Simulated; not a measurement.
Take C in the diamond structure (space group Fd-3m, No. 227; a = 3.572 Å) as the base. Axes: x, y, z lie along the cube axes.

Modification: tensile biaxial strain of 1.00 % in the plane normal to [001], as in epitaxy on a mismatched substrate; the out-of-plane cell vector and the atoms relax.

Levels (PAW, earlier PAW set): PBE (420 eV, no spin-orbit coupling); r2SCAN (500 eV, scalar-relativistic without spin-orbit coupling); HSE06 (420 eV, no spin-orbit coupling); PBE+SOC (420 eV, noncollinear with spin-orbit coupling); HSE06+SOC (420 eV, with spin-orbit coupling).

One geometry, relaxed with PBE, under each level:

The valence-band top lists the three highest levels at Γ (Kramers pairs under SOC), from the VBM.

```csv
level,band gap,lowest conduction level above the VBM at special points,valence-band top at Γ,electron mass,hole mass,pressure
PBE,3.78 eV,M 4.42 eV; X 4.70 eV; S 5.27 eV; S₀ 5.27 eV,"0.00, -0.18, -0.18 eV","1.5 mₑ along k, 0.29 mₑ across (off the special points)",–,-7.35 GPa
r2SCAN,3.97 eV,M 4.65 eV; X 4.94 eV; S 5.55 eV; S₀ 5.55 eV,–,"1.4 mₑ along k, 0.28 mₑ across (off the special points)","0.47 mₑ out of plane, 0.27 mₑ in plane (at Γ)",-11.59 GPa
HSE06,4.91 eV,M 5.55 eV; X 5.84 eV; S 6.47 eV; Γ 6.68 eV,–,–,–,–
PBE+SOC,3.78 eV,M 4.41 eV; X 4.70 eV; S 5.27 eV; S₀ 5.27 eV,"0.00, -0.18, -0.19 eV","1.5 mₑ along k, 0.29 mₑ across (off the special points)",–,-7.35 GPa
HSE06+SOC,4.91 eV,M 5.55 eV; X 5.84 eV; S 6.47 eV; Γ 6.68 eV,"0.00, -0.19, -0.20 eV",–,–,–
```

Single points use the geometry relaxed with PBE. Their cutoffs differ, which shifts pressures a little. HSE06 was sampled on its mesh, a few special points and the semilocal edge points, so its gap is an upper bound. Differences between runs with and without spin-orbit coupling are approximate. Masses are band curvatures over ±0.01 Å⁻¹ around the edge. Along k means along the line from Γ to the band edge. No phonon test of stability was made. Labels are those of the standard path for the cell's own space group.
